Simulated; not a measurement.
Step by step: surface energy of the ZnCu(110) slab, the mean of its two faces

Consider the surface energy of the ZnCu(110) slab, the mean of its two faces. Reaction: 7 ZnCu (CsCl type) → cell A.

A: a slab of ZnCu (CsCl type, Pm-3m) cut along (110), 14 atoms, rectangular cell of 4.19 × 2.96 Å (12.4 Å²), symmetry Pmmm, 12.8 Å thick under 16 Å of vacuum, in-plane vectors held at the crystal's; planes from bottom to top: ZnCu × 7; all atoms within 0.5 Å of the crystal's sites, so no reconstruction; spin state with PBE: run without spin.

Setting: static, neutral cells (PAW) whose structures rest at the PBE level. The program runs with its default PAW set. Other levels take these structures. The lattices are those relaxed with PBE, so at other levels the solids can be strained, which adds to the spread. A dispersion term (D3(BJ), or D4 for r2SCAN) was computed beside these levels and is taken off wherever the name lacks it.

Total energies of the cells in eV, at zero smearing width. They compare only within one column; the weights balance every element.

| cell | atoms | weight | r2SCAN | PBE+D3(BJ) |
|---|---|---|---|---|
| A: ZnCu(110) slab | 14 | +1 | -69697.57065 | -69614.83444 |
| ZnCu (CsCl type) | 2 | −7 | -9957.10553 | -9945.38035 |

r2SCAN: (-69697.57065) − 7 × (-9957.10553) = 2.1681 eV; dividing by 2 × 12.430 Å² and converting at 16.022 J/m² per eV/Å² gives 1.40 J/m².

PBE+D3(BJ): (-69614.83444) − 7 × (-9945.38035) = 2.8280 eV; dividing by 2 × 12.430 Å² and converting at 16.022 J/m² per eV/Å² gives 1.82 J/m².
